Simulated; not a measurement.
This concerns the reaction energy. Reaction: CoC16 (Cm) → 10 C (graphite) + CoC6 (Amm2). The sign is products less reactants.

C (graphite, P6₃/mmc), 4 atoms in the cell, k-point mesh 18×18×6 on the run's own vectors. Conventional cell: a = b = 2.4650 Å, c = 6.7419 Å, α = β = 90.00°, γ = 120.00°.

CoC6 (Amm2), 7 atoms in the cell; this is a structure built by hand that this text hasn't matched to a measured one; spin state with PBE: net moment 1.0 μB a cell, k-point mesh 10×10×10 on the run's own vectors.
```yaml
crystal:
  lattice:
    - [3.49100, 0.00000, 0.00000]
    - [0.00000, 3.74174, 2.17293]
    - [0.00000, -3.74174, 2.17293]
  atoms:
    - { symbol: C, position: [0.00000, 0.99583, 0.99583] }
    - { symbol: C, position: [0.00000, 0.65616, 0.99250] }
    - { symbol: C, position: [0.00000, 0.32466, 0.65603] }
    - { symbol: C, position: [0.00000, 0.99250, 0.65616] }
    - { symbol: C, position: [0.00000, 0.65603, 0.32466] }
    - { symbol: C, position: [0.00000, 0.32607, 0.32607] }
    - { symbol: Co, position: [0.50000, 0.73296, 0.73296] }
```

CoC16 (Cm), 17 atoms in the cell; this is a structure built by hand that this text hasn't matched to a measured one; spin state with PBE: net moment 1.2 μB a cell, k-point mesh 8×8×5 on the run's own vectors.
```
CELL_PARAMETERS angstrom
     -4.29169     2.47717    -0.01266
     -4.29169    -2.47717    -0.01266
     -1.40958     0.00000     6.81761
ATOMIC_POSITIONS crystal
  C  0.99830 0.99830 0.00661
  C  0.16372 0.16372 0.00782
  C  0.91559 0.91559 0.51911
  C  0.08138 0.08138 0.51783
  C  0.99784 0.49604 0.00852
  C  0.16538 0.66356 0.00720
  C  0.91576 0.41392 0.51704
  C  0.08288 0.58103 0.51823
  C  0.49604 0.99784 0.00852
  C  0.66356 0.16538 0.00720
  C  0.41392 0.91576 0.51704
  C  0.58103 0.08288 0.51823
  C  0.49698 0.49698 0.00755
  C  0.66313 0.66313 0.00875
  C  0.41462 0.41462 0.51768
  C  0.58121 0.58121 0.51642
  Co 0.77577 0.77577 0.26271
```

Plane-wave PAW calculations with the program, its default PAW set, cutoff 420 eV, 500 eV for r2SCAN. The structures are at rest with PBE+D3(BJ); other levels are single points on them. Neutral cells; Fermi-Dirac smearing of at most 0.05 eV in the solids, energies taken to zero width. The lattices are those relaxed with PBE+D3(BJ), so at other levels the solids can be strained, which adds to the spread. Larger cells are relaxed on a coarser mesh till forces fall under 0.03 eV/Å, which some starts already meet. A dispersion term (D3(BJ), or D4 for r2SCAN) was computed beside these levels and is taken off wherever the name lacks it. Nuclei at rest; no vibrational terms. The structures are the rest points that the relaxations reached, not proven lowest. No search over spin orders was made beyond those shown. The state moves with the level: CoC16 (Cm) has a net moment of 1.4 μB with r2SCAN and 1.2 μB with PBE. The state moves with the level: CoC16 (Cm) has a net moment of 1.4 μB with r2SCAN+D4 and 1.2 μB with PBE. Where moments are parallel, another order may lie lower.

### Question
Estimate the value that r2SCAN returns for this input.

### Answer
0.38 eV, for CoC16 (Cm) → 10 C (graphite) + CoC6 (Amm2).

### Question
How does the value move with the functional?

### Answer
```json
[
 {"Level": "PBE+D3(BJ)", "value (eV)": "0.11", "less r2SCAN": "-0.27"},
 {"Level": "r2SCAN+D4", "value (eV)": "0.32", "less r2SCAN": "-0.06"}
]
```

The levels shown span 0.27 eV, from PBE+D3(BJ) (0.11) to r2SCAN (0.38).
